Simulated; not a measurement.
Run on GePd (Pm-3m, 2 atoms in the cell): relaxation of cell and atoms.

Method of the run: PBE (plane waves, PAW).

```
GePd
1.0
    3.05674     0.00000     0.00000
    0.00000     3.05674     0.00000
    0.00000     0.00000     3.05674
Pd Ge
1 1
Direct
  0.00000   0.00000   0.00000
  0.50000   0.50000   0.50000
```

Reference input (self-consistent single point, DFT, PBE, plane waves, default PAW files): basis.ecutwfc = 420 eV; kpoints.mp_grid.grid = 6 6 6; hamiltonian.xc = pbe; hamiltonian.pseudopotentials = {kind: paw} (the program's default PAW files); scf.occupations.method = cold; scf.occupations.width = 0.2 eV. This run's input differs from it in these lines:

Input:
```diff
@@ -9,3 +9,3 @@
 basis:
-  ecutwfc: 420.0
+  ecutwfc: 250.0
 kpoints:
@@ -17,2 +17,4 @@
   occupations: { method: cold, width: 0.2 }
+relax:
+  cell: {}
 output:
```

Output (repeated stretches shortened):

```
   [... SCF lines of the steps left out ...]
relax step   1: F+E_penalty+E_count = -11265.04136637 eV  Δ(F+E_penalty+E_count) = +0.000e0 eV  max|allowed force component| = 1.032e-29 eV/Å  Δτ_max = 0.0000 Å  P = +14.726 GPa  Ω = 28.561 Å³  (6 SCF iters, dr2 threshold 1.00e-7 eV, accepted)
relax step   2: F+E_penalty+E_count = -11261.97295429 eV  Δ(F+E_penalty+E_count) = +3.068e0 eV  max|allowed force component| = 1.775e-30 eV/Å  Δτ_max = 0.0000 Å  P = -84.660 GPa  Ω = 31.989 Å³  energy of the carried Pulay correction = -2.314e0 eV  [...]
   [... lines left out ...]
relax step 119: F+E_penalty+E_count = -11265.25851668 eV  Δ(F+E_penalty+E_count) = -8.152e-3 eV  max|allowed force component| = 9.992e-30 eV/Å  Δτ_max = 0.0000 Å  P = -0.000 GPa  Ω = 32.882 Å³  energy of the carried Pulay correction = +8.142e-3 eV  [...]
relax step 120: F+E_penalty+E_count = -11265.25851669 eV  Δ(F+E_penalty+E_count) = -1.275e-8 eV  max|allowed force component| = 4.930e-30 eV/Å  Δτ_max = 0.0000 Å  P = -0.269 GPa  Ω = 32.882 Å³  stress off target by 2.69e-1 GPa  SCF on the basis [...]
basis re-selected at this cell: Δ(F+E_penalty+E_count) = -1.275e-8 eV, ΔP = -0.268 GPa vs the last step
   [... lines left out ...]
Free energy (F): -11265.258517 eV
Fermi energy:    15.599116 eV
Error: variable-cell relaxation did not converge after 120 `relax_step` rows, as none of its last 51 fresh-basis SCF(s) at a relaxed cell met both thresholds with a finite energy. The last misses `relax.cell.stress_tol`: largest allowed force component 4.93e-30 eV/Å (`relax.f_tol` 1.00e-2 eV/Å), stress off the target on the free part of the cell 2.69e-1 GPa (`relax.cell.stress_tol` 5.00e-2 GPa), F+E_penalty+E_count -11265.25851669 eV. The closest is row 48, whose structure comes with this error. Larger ratio of force or stress to its threshold at each such SCF whose figures are numbers: 249.699, 179.481, 100.894, 115.183, 118.448, 85.255, 76.659, 45.088, 50.087, 43.174, 16.819, [...]
   [... lines left out ...]
to start a new deck from the relaxed geometry:
  cell:  # Å, volume = 32.9064 Å³
    - [3.2045001055583566, 2.17238879195804e-32, -4.29221574585051e-33]
    - [2.2654754059367562e-32, 3.2045001055583566, 1.5407439555097887e-33]
    - [-1.835651978244084e-34, 1.5246945393065614e-33, 3.2045001055583566]
  atoms:
    - { symbol: Pd, position: [-1.8131233654058047e-47, 4.518818264090086e-47, -1.2535173884287052e-47] }
    - { symbol: Ge, position: [0.49999999999999994, 0.49999999999999994, 0.49999999999999994] }
```

The relaxation ended unconverged. 

The starting cell was generated: these elements placed on a structure prototype, without a prior relaxation; it need not be a known phase or ordering of this composition. Its lattice was rescaled by a random factor within 2.5 % of one. The cutoff lies below the one recommended for these files.

Cost on one core of a shared machine: roughly 60 s.
